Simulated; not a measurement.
Consider the following.

```yaml
crystal:
  lattice:
    - [6.76658, 0.00000, 0.00000]
    - [-2.25125, 6.38110, 0.00000]
    - [0.00000, 0.00000, 3.80110]
  atoms:
    - { symbol: Li, position: [0.00000, 0.50000, 0.50000] }
    - { symbol: Li, position: [0.50000, 0.00000, 0.50000] }
    - { symbol: Mg, position: [0.00000, 0.00000, 0.00000] }
    - { symbol: Br, position: [0.23858, 0.23858, 0.50000] }
    - { symbol: Br, position: [0.76142, 0.76142, 0.50000] }
    - { symbol: Br, position: [0.75814, 0.24186, 0.00000] }
    - { symbol: Br, position: [0.24186, 0.75814, 0.00000] }
```

No spin polarisation.

Computed with Kohn–Sham DFT with the PBEsol functional, run with PAW and 420 eV plane waves, no SOC. Settings: 5×5×9 k-points, 0.05 eV Fermi–Dirac smearing.

Q: What is the computed pressure (mean of the normal stresses, compression positive)?

A: -0.40 GPa.

Q: What is the computed gap character?

A: Direct at Γ.

The cells carry an imposed strain or load. Whether these cells are dynamically stable was not tested. The cell was made from Li2MgBr4 (space group Cmmm, No. 65; a cell from a computed database, its experimental status unchecked) by this change: biaxial strain +1.43 %, plane normal [001], relaxed out of plane.
